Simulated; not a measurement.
Al (fcc), Σ13 (510) [001] symmetric tilt. One Si atom replaces one Al atom in a bicrystal of 42 atoms (one solute to 42 Å² of one boundary, a high coverage); atoms relaxed, cell held. Energies count from the site farthest from both boundaries, which lies only 4.4 Å away; negative means that the solute is drawn to the site. The cell is neutral. k-points: Γ-centred 3×8×2 mesh; occupations: Fermi-Dirac, 0.10 eV; spin polarisation not allowed. No spin-orbit coupling.

Sites tried, by distance from the nearest boundary plane (Å): 0.16, 0.41, 0.70, 1.55.

### Question
Does Si segregate by the program with PBE, and with what energy at each site?

### Answer
0.16 Å: 0.22 eV; 0.41 Å: 0.17 eV; 0.70 Å: 0.29 eV; 1.55 Å: 0.32 eV. No site tried binds it by more than 0.05 eV.
